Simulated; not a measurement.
## How the band gap of wurtzite BN (high-pressure phase) moves with the method

No measured value is used here.

| level (code) | value (eV) | cell (Å³/atom) |
|---|---|---|
| LDA | 4.99 (indirect) | 5.85 |
| PBE | 5.22 (indirect) | 5.85 |
| revPBE | 5.31 (indirect) | 6.04 |
| PBE-D4 | 5.20 (indirect) | 5.88 |
| r²SCAN+rVV10 | 5.69 (indirect) | 5.88 |
| r²SCANh | ? | 5.86 |
| Hartree–Fock | ? | 5.85 |
| G0W0@HSE06 | 7.72 (indirect) | 5.91 |

Problem. Some entries are withheld; supply them.

Solution. 
- r²SCANh, value (eV): 6.50 (indirect)
- Hartree–Fock, value (eV): 14.46 (indirect)

Computed values are for a static lattice.  G0W0@HSE06: GW on a hybrid start was not checked against another program. G0W0@HSE06: the correction to the complete basis was taken at k points off the band edges. LDA, PBE and Hartree–Fock values are at one published cell, G0W0@HSE06 at another, slightly larger one; revPBE at the level's own relaxed cell; PBE-D4 at the level's own relaxed cell; r²SCAN+rVV10 at the level's own relaxed cell; r²SCANh at the level's own equilibrium cell. Cutoffs and k meshes differ between the levels. The program's density-functional and Hartree–Fock values are scalar-relativistic unless marked +SOC, with PAW data made under PBE.
